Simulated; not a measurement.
Hg3S2F2 (I2₁3, No. 199, 14 atoms in the cell; start COD 1528807) was calculated with LDA (PAW).

Numerical settings: plane-wave cutoff 520 eV, 6×6×6 k mesh, Fermi–Dirac smearing 0.01 eV, scalar-relativistic PAW data made under PBE.

Cell (relaxed at this level):

```
Hg3F2S2
1.0
   -3.98671     3.98671     3.98671
    3.98671    -3.98671     3.98671
    3.98671     3.98671    -3.98671
F S Hg
4 4 6
Direct
  0.06923   0.06923   0.06923
  0.50000   0.00000   0.43077
  0.43077   0.50000   0.00000
  0.00000   0.43077   0.50000
  0.58512   0.58512   0.58512
  0.50000   0.00000   0.91488
  0.91488   0.50000   0.00000
  0.00000   0.91488   0.50000
  0.25000   0.58037   0.33037
  0.75000   0.91963   0.16963
  0.33037   0.25000   0.58037
  0.16963   0.75000   0.91963
  0.58037   0.33037   0.25000
  0.91963   0.16963   0.75000
```

Q: Estimate the band gap that the calculation returns.

A: 
- band gap = 1.96 eV (on the SCF k mesh)

Note: the relaxation could not lower the start's symmetry, so the cell can be a saddle point above a distorted one.

Spin–orbit coupling is not included.

The computed numbers hold no vibrational or temperature effects.

It cost roughly 13 core-minutes of CPU time.
